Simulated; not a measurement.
The reference is Na$_{2}$S in the anti-fluorite structure (space group Fm-3m, No. 225).

```
Na2S
1.0
    0.00000     3.28397     3.28397
    3.28397     0.00000     3.28397
    3.28397     3.28397     0.00000
Na S
2 1
Direct
  0.25000   0.25000   0.25000
  0.75000   0.75000   0.75000
  0.00000   0.00000   0.00000
```

Cartesian axes are those of the cell as printed.

All numbers come from DFT with PBE, PAW potentials and a 420 eV plane-wave cutoff, scalar-relativistic without spin-orbit coupling.

Before the change:

| Quantity | Result |
|---|---|
| Valence-band top at Γ | 0.00, 0.00, 0.00 eV |
| Band gap | 2.45 eV |

One thing is altered: biaxial strain −0.83 %, plane normal [111], relaxed out of plane (Cartesian); in-plane vectors clamped, the third vector and the atoms free.

Problem. What does the calculation give for the out-of-plane strain, in-plane stress, valence-band top at Γ and band gap after the change?

Solution. The out-of-plane strain comes out as +0.53 %; the mean in-plane stress (compression positive) comes out as +0.5 GPa; the valence-band top at Γ (three highest levels, from the VBM) becomes 0.00, 0.00, -0.03 eV (base: 0.00, 0.00, 0.00 eV); the band gap goes up by 0.02 eV (2.45 eV → 2.47 eV).

No phonon test of stability was made.
